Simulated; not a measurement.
Take MoS₂ in the 3R-MoS2 type structure (space group R3m, No. 160; layered, stacked along the Cartesian z axis) as the base.

```
MoS2
1.0
    1.57661     0.91026     5.99789
   -1.57661     0.91026     5.99789
    0.00000    -1.82051     5.99789
Mo S
1 2
Cartesian
  0.00000   0.00000   0.00032
  0.00000   0.00000  13.55880
  0.00000   0.00000  10.43186
```

Cartesian axes are those of the cell as printed.

Computed with PBE-D3(BJ)/PAW, spin-orbit coupling left out, earlier PAW set.

Strains are applied to the cell and any free atomic positions relax; under biaxial strain the out-of-plane vector relaxes too.

One change was made to it. Results:

| quantity | base | after |
|---|---|---|
| volume per atom | 17.22 Å³ | 16.39 Å³ |
| smallest direct gap | 1.77 eV | 2.03 eV |
| energy relative to the base (free energy F) | 0 meV/atom | +36 meV/atom |
| band gap | 0.77 eV | 0.90 eV |

Task: Name the change that was made.
A) biaxial strain −3.33 %, plane normal [001], relaxed out of plane
B) isotropic strain −1.37 %
C) uniaxial strain ε_yy = +1.26 %

Result: A, biaxial strain −3.33 %, plane normal [001], relaxed out of plane. For comparison, the band gap in the other runs: uniaxial strain ε_yy = +1.26 % gives 0.77 eV; isotropic strain −1.37 % gives 0.68 eV.

No phonon test of stability was made.
